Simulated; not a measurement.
Start from Cu in the fcc (Cu type) structure (space group Fm-3m, No. 225; a = 3.564 Å; relaxed with 0.1 eV smearing). Axes: x, y, z lie along the cube axes.

All numbers come from DFT with PBEsol, PAW potentials and a 420 eV plane-wave cutoff, without spin-orbit coupling.

Base values:

* **Pressure**: 0.0 GPa
* **Shortest interatomic distance**: 2.520 Å

Modification: uniaxial strain ε_zz = +3.00 %, all other strain components held at zero; the atoms relax in the strained cell.

**Question.** What happens to the energy relative to the base?

**Answer.** The energy grows by 6.4 meV/atom.

**Question.** Estimate the effect on the pressure.

**Answer.** The pressure (mean of the normal stresses, compression positive) goes from zero to -4.6 GPa.

**Question.** Estimate the effect on the shortest interatomic distance.

**Answer.** The shortest interatomic distance is still 2.520 Å.

Stability against distortions was not tested. All final runs are without spin polarisation.
